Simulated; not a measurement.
System: SiO₂ (P4₁2₁2, No. 92). Method: PBE (plane waves, PAW).

Run with plane-wave cutoff 520 eV, 8×8×6 k mesh (along the axes of the cell as run), Fermi–Dirac smearing 0.01 eV, scalar-relativistic PAW data made under PBE.

Shape and atoms are relaxed at each volume.

The direct gap at Γ against volume; x = 100 ln(V/15.297 Å³). One gap is withheld.

| V (Å³/atom) | x | gap (eV) |
|---|---|---|
| 14.685 | -4.08 | 5.575 |
| 14.991 | -2.02 | 5.545 |
| 15.297 | 0.00 | 5.515 |
| 15.603 | 1.98 | 5.486 |
| 15.909 | 3.92 | ? |

**Question.** Fit a straight line to the rows shown, give the volume deformation potential and predict the withheld gap.

**Answer.** Means of the 4 rows: x̄ = -1.030, ȳ = 5.5303 eV. Σ(x − x̄)(y − ȳ) = -0.3000 and Σ(x − x̄)² = 20.404, so the slope is -0.0147 eV per unit of x, and dE_g/d ln V = -1.5 eV. At x = 3.92: 5.5303 + (-0.0147) × (3.92 − (-1.030)) = 5.458 eV. The run gives 5.458 eV, on the line to the digits shown.

Note: the relaxed volume, 15.297 Å³/atom, lies well above the published cell's 14.109 Å³/atom; the bulk modulus comes from volumes at which shape and atoms were relaxed.
